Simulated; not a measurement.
## How a calculation on AlV6Sb (Pm-3, 8 atoms in the cell) responds to its settings

```
CELL_PARAMETERS angstrom
      4.85681     0.00000     0.00000
      0.00000     4.85681     0.00000
      0.00000     0.00000     4.85681
ATOMIC_POSITIONS crystal
  Al 0.50000 0.50000 0.50000
  V  0.00000 0.50000 0.73746
  V  0.00000 0.50000 0.26254
  V  0.73746 0.00000 0.50000
  V  0.26254 0.00000 0.50000
  V  0.50000 0.73746 0.00000
  V  0.50000 0.26254 0.00000
  Sb 0.00000 0.00000 0.00000
```
Moments meant for the start (each program seeds them in its own way; μB, in the order of the atoms Al V V V V V V Sb): 0.0 2.0 2.0 2.0 2.0 2.0 2.0 0.0.

Base run A: PBEsol, PAW files made with PBE run with an electronic-structure code, self-consistent single point.

Its settings: kpoints.mp_grid.grid = 7 7 7; kpoints.mp_grid.shift = 0.5 0.5 0.5; hamiltonian.xc = pbesol; hamiltonian.pseudopotentials = {kind: paw} (the program's default PAW files); magnetization.spin_polarized = true; scf.occupations.method = fermi_dirac; scf.occupations.width = 0.0073 Ry.

The starting cell comes from a database of computed structures (which also holds hypothetical and non-ambient phases and stackings), without a prior relaxation at this level. The starting moments vanished: the run ended non-magnetic, which need not be the lowest state. The program warned that a starting moment was not kept. In the base run, with a pressure of about -4 GPa the cell is away from its equilibrium volume at this level. The program's pressure includes its estimate of the finite-basis (Pulay) stress.

ΔF is the free energy per atom less that of run A. 

The shift 0 0 0.5 treats one cubic axis unlike the other two, so run I needs 64 k-points where the other 7 7 7 meshes need 24.

```json
[
 {"run": "A", "kpoints.mp_grid.grid, kpoints.mp_grid.shift": "7 7 7, 0.5 0.5 0.5", "ΔF (meV/atom)": "0.00", "pressure (GPa)": "-3.91", "largest force (eV/Å)": "0.032", "k-points": "24"},
 {"run": "B", "kpoints.mp_grid.grid, kpoints.mp_grid.shift": "4 4 4, default", "ΔF (meV/atom)": "0.19", "pressure (GPa)": "-3.97", "largest force (eV/Å)": "0.044", "k-points": "11"},
 {"run": "C", "kpoints.mp_grid.grid, kpoints.mp_grid.shift": "4 4 4, 0.5 0.5 0.5", "ΔF (meV/atom)": "-0.12", "pressure (GPa)": "-3.85", "largest force (eV/Å)": "0.044", "k-points": "4"},
 {"run": "D", "kpoints.mp_grid.grid, kpoints.mp_grid.shift": "5 5 5, default", "ΔF (meV/atom)": "0.62", "pressure (GPa)": "-3.83", "largest force (eV/Å)": "0.041", "k-points": "11"},
 {"run": "E", "kpoints.mp_grid.grid, kpoints.mp_grid.shift": "5 5 5, 0.5 0.5 0.5", "ΔF (meV/atom)": "-0.64", "pressure (GPa)": "-3.96", "largest force (eV/Å)": "0.031", "k-points": "11"},
 {"run": "F", "kpoints.mp_grid.grid, kpoints.mp_grid.shift": "6 6 6, default", "ΔF (meV/atom)": "-0.14", "pressure (GPa)": "-3.92", "largest force (eV/Å)": "0.033", "k-points": "24"},
 {"run": "G", "kpoints.mp_grid.grid, kpoints.mp_grid.shift": "6 6 6, 0.5 0.5 0.5", "ΔF (meV/atom)": "0.44", "pressure (GPa)": "-3.86", "largest force (eV/Å)": "0.040", "k-points": "11"},
 {"run": "H", "kpoints.mp_grid.grid, kpoints.mp_grid.shift": "7 7 7, default", "ΔF (meV/atom)": "0.31", "pressure (GPa)": "-3.88", "largest force (eV/Å)": "0.040", "k-points": "24"},
 {"run": "I", "kpoints.mp_grid.grid, kpoints.mp_grid.shift": "7 7 7, 0 0 0.5", "ΔF (meV/atom)": "0.21", "pressure (GPa)": "-3.89", "largest force (eV/Å)": "0.040", "k-points": "64"}
]
```

Run B against A: The free energy is nearly the same (within 1 meV/atom), the pressure moves little (-3.91 to -3.97 GPa) and the largest force goes from 0.032 to 0.044 eV/Å.

Run H against A: The free energy stays essentially unchanged (within 1 meV/atom), the pressure moves little (-3.91 to -3.88 GPa) and the largest force goes from 0.032 to 0.040 eV/Å.

Run I against A: The free energy hardly moves (within 1 meV/atom), the pressure hardly changes (-3.91 to -3.89 GPa) and the largest force goes from 0.032 to 0.040 eV/Å.

Keys are those of the program.
